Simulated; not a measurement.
For rock-salt InAs (the high-pressure phase, here relaxed to zero pressure), PBE-D4 (plane waves, PAW) gives:

```
Quantity                       Result
---------------------  --------------
lattice parameter a           5.671 Å
enthalpy of formation  -0.053 eV/atom
```

Question: What does r²SCAN-D4 (plane waves, PAW) give for the same quantities?

Answer: 
- lattice constant a: 5.659 Å (drops by 0.2 %)
- formation enthalpy: -0.163 eV/atom (moves by -0.110 eV/atom)

Changes are worked out from the printed values.

Unless a cell is named, each level is at its own relaxed cell (PBE-D4 22.80, r²SCAN-D4 22.65 Å³/atom).

Levels without +SOC leave out spin–orbit coupling, which shifts energies and cells of such heavy elements.

Caveats: the relaxation could not lower the start's symmetry, so the cell can be a saddle point above a distorted one (PBE-D4, r²SCAN-D4). The program's density-functional and Hartree–Fock values are scalar-relativistic unless marked +SOC, with PAW data made under PBE.

At ambient pressure InAs is zinc blende, so these formation enthalpies are not those of its stable phase.

The program is a quantum-chemistry and plane-wave code.
